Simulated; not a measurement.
Consider this model of amorphous Si30O60 on wurtzite GaN (0001). Atoms 1 to 96 are the crystal's; the lateral cell is the crystal's, and c was relaxed.

```xyz
186
Lattice="9.6554 0.0000 0.0000 0.0000 11.1491 0.0000 0.0000 0.0000 23.1244" Properties=species:S:1:pos:R:3 pbc="T T T"
Ga     0.0664     1.8715     1.0330
Ga     1.6288     4.5696     0.8986
Ga     0.0356     7.3808     0.8234
Ga     1.6468    10.0943     0.7567
Ga     3.3310     1.7149     0.9654
Ga     4.8856     4.6579     0.9655
Ga     3.3225     7.4007     0.7294
Ga     4.8477    10.1630     0.7163
Ga     6.4106     1.7718     0.9945
Ga     8.1491     4.5013     0.9967
Ga     6.4339     7.3557     0.9180
Ga     8.0720    10.2696     1.1830
Ga     1.6620     0.8370     3.5691
Ga     0.0737     3.6813     3.5213
Ga     1.6758     6.4756     3.4946
Ga     0.0704     9.2280     3.5583
Ga     4.8940     0.8377     3.5068
Ga     3.2703     3.6496     3.5439
Ga     4.8637     6.4671     3.4526
Ga     3.2713     9.2359     3.4044
Ga     8.1024     0.9140     3.6664
Ga     6.4980     3.6626     3.5858
Ga     8.1161     6.4675     3.5315
Ga     6.4539     9.2415     3.5805
Ga     0.0695     1.8681     6.1801
Ga     1.6499     4.6532     6.1187
Ga     0.0865     7.4324     6.1939
Ga     1.6614    10.1524     6.1669
Ga     3.3318     1.7965     6.1374
Ga     4.9069     4.6450     6.0674
Ga     3.2674     7.4151     6.0772
Ga     4.8798    10.2174     6.1861
Ga     6.4900     1.8452     6.2248
Ga     8.1354     4.6317     6.1597
Ga     6.5009     7.4163     6.0911
Ga     8.0961    10.1956     6.2473
Ga     1.6994     0.8949     8.5315
Ga     0.0977     3.7255     8.8812
Ga     1.6913     6.4930     8.8426
Ga     9.6519     9.2753     8.9713
Ga     5.0875     0.8936     9.0714
Ga     3.2821     3.7051     8.4358
Ga     4.8831     6.4882     8.5704
Ga     3.2806     9.2655     8.6868
Ga     8.1452     0.9616     8.8442
Ga     6.5344     3.7441     8.7532
Ga     8.1323     6.5008     8.6653
Ga     6.4540     9.2274     8.7950
N      1.6209     0.8699     0.2763
N      0.0655     3.6426     0.4353
N      1.6349     6.4540    23.1084
N      9.4060     9.2142     0.1009
N      4.8955     0.8699     0.3619
N      3.2957     3.6223     0.3167
N      4.8984     6.4296     0.3555
N      3.2425     9.2252     0.3145
N      8.1020     0.9208     0.3639
N      6.4825     3.6359     0.3102
N      8.0751     6.3356     0.2845
N      6.6599     9.2131     0.2237
N      0.0598     1.7861     2.9959
N      1.6926     4.6156     2.8865
N      0.0604     7.3908     2.8029
N      1.6097    10.1662     2.8223
N      3.2504     1.7868     2.9425
N      4.8877     4.5588     2.9387
N      3.2477     7.3671     2.8255
N      4.9104    10.1466     2.8443
N      6.5169     1.8121     2.9638
N      8.0886     4.5993     2.9514
N      6.5189     7.3994     2.9072
N      8.0971    10.2007     3.0557
N      1.6861     0.8882     5.5921
N      0.0722     3.6948     5.5007
N      1.6517     6.4896     5.4683
N      0.0448     9.2725     5.5340
N      4.9133     0.9060     5.5130
N      3.2744     3.6678     5.5538
N      4.8857     6.4887     5.4467
N      3.2743     9.2855     5.4731
N      8.1143     0.9148     5.6227
N      6.5180     3.6923     5.5487
N      8.1402     6.4925     5.5118
N      6.4922     9.2906     5.5501
N      0.1203     1.8767     8.1739
N      1.6790     4.6401     8.0941
N      0.1166     7.4650     8.1603
N      1.6312    10.1817     8.1964
N      3.3759     1.8023     8.3559
N      4.8915     4.6281     8.0566
N      3.2649     7.3968     8.0446
N      4.8855    10.2688     8.1709
N      6.5225     1.8887     8.1775
N      8.1635     4.6252     8.1340
N      6.4971     7.3979     8.0383
N      8.0681    10.2182     8.2429
Si     4.1631     8.3943    14.1476
Si     2.3148     6.6535    18.4916
Si     2.6674    10.4754    19.5069
Si     8.1569     0.9671    21.7322
Si     8.6910     2.9720    16.8213
Si     0.9022     5.1375    11.5877
Si     4.6573     8.2502    11.0517
Si     8.1038     6.1884    21.6787
Si     0.7009     9.1130    17.5101
Si     5.6190     5.3245    11.4636
Si     7.0718     3.0295    14.3839
Si     1.3922    10.0039    14.5760
Si     3.2998     4.0322    13.3408
Si     1.9000     3.6773    17.2952
Si     1.5463     1.0520    21.6726
Si     2.7131     1.7454    15.0640
Si     5.0755     5.4532    15.1116
Si     7.4348     8.1512    17.9394
Si     5.7246     9.4847    16.1642
Si     6.4351     3.5860    21.6940
Si     8.8350     9.7375    12.2232
Si     6.8515     5.3204    17.4568
Si     3.9631     1.6335    17.8136
Si     4.5839     8.4440    18.6171
Si     1.4830     6.0198    21.3838
Si     8.1254     6.8101    11.9878
Si     3.3450     3.5393    21.7035
Si     6.5715     1.2628    16.7795
Si     7.1168     1.1554    11.6777
Si     7.9362     9.1604    22.1018
O      9.5543     5.6824    21.1456
O      0.0061     1.3405    21.2063
O      1.8782     4.4972    12.7752
O      3.3127     8.9167    10.4818
O      2.5089     4.7879    21.0876
O      7.6947    10.9265    12.4171
O      1.7259     6.2096    10.6713
O      6.2496     2.0133    15.3725
O      8.1446     1.4927    17.1910
O      3.6757     4.7185    14.8066
O      7.0726     5.0183    21.1113
O      1.4465    10.1828    18.4721
O      7.8806     7.7767    21.1799
O      1.7940     6.9228    20.0284
O      3.7122     9.2413    19.7219
O      6.3036     4.2691    10.4950
O      5.1899     9.5718    14.6536
O      4.4338     8.0697    12.6237
O      3.5497     0.5289    18.8952
O      8.1748     6.9435    10.4037
O      0.3486     3.3204    17.6833
O      7.0974     2.3624    12.9097
O      6.3359     4.5343    14.5516
O      6.8741     8.3241    16.4148
O      9.5259     9.7269    10.7568
O      6.4480    10.8245    16.6551
O      7.8329    10.5632    21.2118
O      5.4481     5.4592    16.7673
O      8.8471     8.8810    18.1502
O      7.5393     3.9359    17.5704
O      3.7203     1.2015    16.2501
O      6.0215     8.9571    10.5851
O      4.8300     6.5632    10.5587
O      5.6601     0.9662    10.9029
O      2.0349    10.8247    20.9494
O      2.5588     2.2171    21.1687
O      1.9052     3.0011    15.7889
O      1.8777     0.4235    14.6579
O      4.4748     4.5365    12.3289
O      7.6824     6.4982    18.0930
O      5.5767     1.8580    17.9375
O      3.3419     2.4149    13.6992
O      9.3613     5.8501    12.4869
O      3.9414     6.9439    18.5169
O      2.6415     8.9182    14.4355
O      8.1883     8.2881    12.6775
O      2.0683     5.2461    17.6924
O      4.8868     3.5456    21.1443
O      7.1915     2.1961    21.1842
O      1.5261     7.7151    17.5387
O      8.2332     1.5751    10.5739
O      6.1979     8.4545    18.9719
O      4.7398     7.0281    14.8946
O      8.5371     3.2532    15.2050
O      3.0910     2.9683    18.1486
O      4.4496     9.1669    17.1509
O      0.3760     9.9595    13.3435
O      0.6112     9.6453    15.9846
O      6.6728     6.1185    12.4216
O      0.3640     3.8991    10.6831
```

Level of theory: PBE, scalar-relativistic without spin-orbit coupling (plane waves to 420 eV, PAW).

The film was packed at random, melted and quenched on the CHGNet potential while the crystal's atoms were held, annealed with the faces free, and all was then relaxed with DFT. O and N atoms were pushed apart under 1.9 Å during the dynamics, to hinder bonds among them. The hot cell started wider than the set density and was brought back towards it in steps. It is the lowest in DFT energy of 8 quenches. It is a model cell: composition and starting density were chosen by hand. No dispersion term was used.

Cut-offs for bonds: Ga-Ga 2.68 Å, Ga-N 2.36 Å, Ga-Si 2.56 Å, Ga-O 2.26 Å, N-N 1.70 Å, N-Si 2.00 Å, N-O 1.64 Å, Si-Si 2.60 Å, Si-O 1.94 Å, O-O 1.58 Å. Two cations that share two anions don't count as bonded, nor two that share one unless they lie closer than Ga-Ga 2.61 Å, Ga-Si 2.49 Å, Si-Si 2.38 Å.

Problem. Which bonds join crystal and film, and how many per nm² of interface (two interfaces a cell)?

Solution. Ga-O: 10 (4.6 per nm²), N-Si: 8 (3.7 per nm²).

Problem. Give the coordination and bond lengths of the film's atoms.

Solution. 
* **Mean coordination of Si by anions**: 3.97 (1 with 3, 29 with 4)
* **Mean coordination of O**: 2.02 (59 with 2, 1 with 3)
* **Mean Si-O bond**: 1.638 Å (spread 0.031 Å, 111 counted)
* **Bond angle at Si**: mean 109.6°, spread 5.7°
* **Bond angle at O**: mean 137.4°, spread 14.7°

Problem. How many Si atoms have 0, 1, 2, 3 and 4 or more oxygen neighbours?

Solution. 2: 1, 3: 7, 4: 22.
